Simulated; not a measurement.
Band offset of SrTiO3/SrZrO3 (001) on SrTiO3 by the potential line-up, from a (001) superlattice of 4 unit cells of SrTiO3 and 4 of SrZrO3 (both in the cubic perovskite type), in-plane lattice that of SrTiO3 strained by +3 %; the cell holds Sr8O24Ti4Zr4 (SrZrO3 held in this type, which need not be the stable form; untilted and non-polar, as the cell's symmetry holds it, where a distortion can lie lower). Offsets are the edge of SrZrO3 less that of SrTiO3.

Values marked by level come from PBE (plane waves to 420 eV, PAW); HSE06 (plane waves to 420 eV, PAW). Geometries and values that name no level are of the first. No spin–orbit coupling; the runs are not spin-polarised; PBE gaps are too small against experiment. Its k-point mesh 6×6×1, Fermi–Dirac width 0.01 eV. HSE06 ran on meshes of its own (5×5×5); its edges and gaps are taken over the mesh and over extra points off it, mostly where PBE has its edges.

| quantity (eV) | SrTiO3 | SrZrO3 |
|---|---|---|
| valence edge over the bulk's mean potential (HSE06) | 4.436 | 4.789 |
| conduction edge over the same (HSE06) | 7.563 | 9.618 |

In the superlattice the mean electrostatic potential energy in SrZrO3 lies -0.538 eV against that in SrTiO3 (PBE).

Q: Work out the offsets and the type of alignment.

A: Valence: 4.789 − (4.436) + (-0.538) = -0.19 eV. Conduction: 9.618 − (7.563) + (-0.538) = +1.52 eV. The junction is type I (straddling).
